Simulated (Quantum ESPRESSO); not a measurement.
How a calculation on CdI2 (P-3m1, 18 atoms in the cell) responds to its settings

```
CdI2
1.0
    4.25927     0.00000     0.00000
   -2.12964     3.68864     0.00000
    0.00000     0.00000    43.06701
Cd I
6 12
Direct
  0.33333   0.66667   0.25000
  0.66667   0.33333   0.75000
  0.00000   0.00000   0.41670
  0.00000   0.00000   0.58330
  0.00000   0.00000   0.08340
  0.00000   0.00000   0.91660
  0.66667   0.33333   0.37710
  0.33333   0.66667   0.62290
  0.33333   0.66667   0.12310
  0.66667   0.33333   0.87690
  0.33333   0.66667   0.95640
  0.66667   0.33333   0.04360
  0.66667   0.33333   0.54370
  0.33333   0.66667   0.45630
  0.33333   0.66667   0.78970
  0.66667   0.33333   0.21030
  0.00000   0.00000   0.71040
  0.00000   0.00000   0.28960
```

Base run A: PBE, GBRV 1.5 ultrasoft (PBE) pseudopotentials (Quantum ESPRESSO), self-consistent single point.

Its settings: ecutwfc = 40 Ry; ecutrho = 200 Ry; occupations = smearing; smearing = fermi-dirac; degauss = 0.0036749 Ry; potentials = {Cd: cd_pbe_v1.uspp.F.UPF, I: i_pbe_v1.uspp.F.UPF}; K_POINTS = automatic 5 5 1 0 0 0; conv_thr = 1e-11 Ry; mixing_beta = 0.3.

The starting cell comes from a database of computed structures (which also holds hypothetical and non-ambient phases and stackings), without a prior relaxation at this level. Its lattice was rescaled by a random factor within 2.5 % of one. Spin-orbit coupling is off.

ΔF is the free energy per atom less that of run A. A dash stands where there is no value to compare (another energy zero or no entropy term, no result, no spin, no clean gap, or a mesh too coarse for one). 

Run A gave: pressure (GPa) 1.39; largest force (eV/Å) 0.194; gap on the mesh (eV) 2.484; k-points 5.

Runs:
- B: K_POINTS = automatic 2 2 1 0 0 0
- C: K_POINTS = automatic 2 2 1 1 1 1
- D: K_POINTS = automatic 3 3 1 0 0 0
- E: K_POINTS = automatic 3 3 1 1 1 1
- F: K_POINTS = automatic 4 4 1 0 0 0
- G: K_POINTS = automatic 4 4 1 1 1 1
- H: K_POINTS = automatic 5 5 1 1 1 1

Question: What does run F change against A?

Answer: The free energy rises by 6.5 meV/atom, the pressure moves little (1.39 to 1.49 GPa), the largest force stays at 0.194 eV/Å and the gap on the mesh goes from 2.484 to 2.337 eV.

```tsv
run	ΔF (meV/atom)	pressure (GPa)	largest force (eV/Å)	gap on the mesh (eV)	k-points
A	0.00	1.39	0.194	2.484	5
B	290.7	3.97	0.245	–	2
C	-87.2	0.67	0.185	–	2
D	43.1	1.91	0.191	2.485	3
E	-16.1	1.19	0.197	2.354	4
F	6.5	1.49	0.194	2.337	4
G	-4.5	1.32	0.196	2.545	6
H	-2.3	1.35	0.195	2.338	9
```
